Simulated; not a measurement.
Take CsSnBr₃ in the cubic perovskite structure (space group Pm-3m, No. 221; a = 5.764 Å) as the base.

One thing is altered: I takes the place of Br on all its sites; the structure is relaxed again.

Levels (PAW): PBEsol (420 eV, without spin-orbit coupling); HSE06 (420 eV, scalar-relativistic without spin-orbit coupling).

The geometry is relaxed with PBEsol.

- PBEsol lowest conduction level above the VBM at special points = R 0.10 eV; M 0.59 eV; X 0.92 eV; Γ 1.88 eV

With HSE06 at the same geometry, the lowest conduction level above the VBM at special points goes from R 0.10 eV; M 0.59 eV; X 0.92 eV; Γ 1.88 eV to R 0.45 eV; M 0.94 eV; X 1.29 eV; Γ 2.45 eV.

Single points use the geometry relaxed with PBEsol. HSE06 gaps are upper bounds (no full band path). The levels and masses belong to the bands next to the band gap. Whether these cells are dynamically stable was not tested. Many cubic perovskites are stable only at high temperature; tilts and polar distortions were not tested.
